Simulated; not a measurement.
The starting structures come from a database of crystals and need not be the phases stable at ambient conditions.

 Where the default PAW files enter, the runs use the earlier of the program's two default sets.

Evanescent states of GaSe (R3m, not sure to be the ambient phase, 4 atoms a cell, 24.5 Å³ an atom) along the normal of (110)

Calculation: PBEsol (plane waves, PAW).

The gap is the functional's own. No spin-orbit coupling. Mid-gap values are interpolated on the energy grid.

Energies count from the valence-band top; κ is the least over a 6×4 mesh across the current.

```
E (eV)  κ (1/Å)  where
------  -------  -----
0.03      0.103  off Γ
0.07      0.110  off Γ
0.12      0.107  off Γ
0.17          …  off Γ
0.23          …  off Γ
0.28          …  off Γ
0.33          …  off Γ
0.38          …  off Γ
0.42          …  off Γ
0.47          …  off Γ
0.53          …  off Γ
0.57      0.060  off Γ
0.62      0.049  off Γ
0.68      0.032  off Γ
```

**Question.** Some entries are withheld; supply them.

**Answer.** 
- 0.17, κ (1/Å): 0.104
- 0.23, κ (1/Å): 0.101
- 0.28, κ (1/Å): 0.098
- 0.33, κ (1/Å): 0.093
- 0.38, κ (1/Å): 0.089
- 0.42, κ (1/Å): 0.083
- 0.47, κ (1/Å): 0.077
- 0.53, κ (1/Å): 0.069
